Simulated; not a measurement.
Band offset of ZnS/ZnSe (001) on ZnS by the potential line-up, from a (001) superlattice of 6 double layers of ZnS and 6 of ZnSe (both in the zinc blende type), in-plane lattice that of ZnS strained by -1 %; the cell holds Zn12S6Se6. Offsets are the edge of ZnSe less that of ZnS.

Methods: PBE (plane waves to 420 eV, PAW); HSE06 (plane waves to 420 eV, PAW); HSE06 with spin-orbit coupling (plane waves to 420 eV, PAW). Geometries and values that name no level are of the first. Values not marked SOC have no spin–orbit coupling; PBE gaps are too small against experiment. Its k-point mesh 6×6×1, Fermi–Dirac width 0.01 eV. HSE06 ran on meshes of its own (5×5×1, 5×5×4, 5×5×3); its edges and gaps are taken over the mesh and over extra points off it, mostly where PBE has its edges.

| quantity (eV) | ZnS | ZnSe |
|---|---|---|
| valence edge over the bulk's mean potential (HSE06) | 1.567 | 1.431 |
| conduction edge over the same (HSE06) | 4.808 | 3.672 |

In the superlattice the mean electrostatic potential energy in ZnSe lies +0.916 eV against that in ZnS (PBE).

**Question.** Work out the offsets and the type of alignment.

**Answer.** Valence: 1.431 − (1.567) + (+0.916) = +0.78 eV. Conduction: 3.672 − (4.808) + (+0.916) = -0.22 eV. The junction is type I (straddling).
